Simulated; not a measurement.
A calculation on L1₂ (Cu3Au-type) Pt3Co returned lattice constant a 3.912 Å, bulk modulus 208 GPa, formation enthalpy -0.072 eV/atom, magnetic moment 2.09 μB.

Which level of theory produced these numbers?
A. rVV10
B. RPBE
C. r²SCAN0
D. r²SCAN+rVV10

B, RPBE

The others give: r²SCAN0 3.878 Å, 242 GPa, 2.56 μB (no formation enthalpy, as its hcp Co reference ended in a strongly stretched cell); r²SCAN+rVV10 3.855 Å, 254 GPa, -0.135 eV/atom, 2.27 μB; rVV10 3.922 Å, 212 GPa, -0.041 eV/atom, 1.98 μB.

Unless a cell is named, each level is at its own relaxed cell (r²SCAN+rVV10 14.33, r²SCAN0 14.58, RPBE 14.97, rVV10 15.09 Å³/atom).

Spin-polarised runs: r²SCAN0 (parallel moments), r²SCAN+rVV10 (parallel moments), rVV10 (parallel moments), RPBE (parallel moments).

The program's density-functional and Hartree–Fock values are scalar-relativistic unless marked +SOC, with PAW data made under PBE.
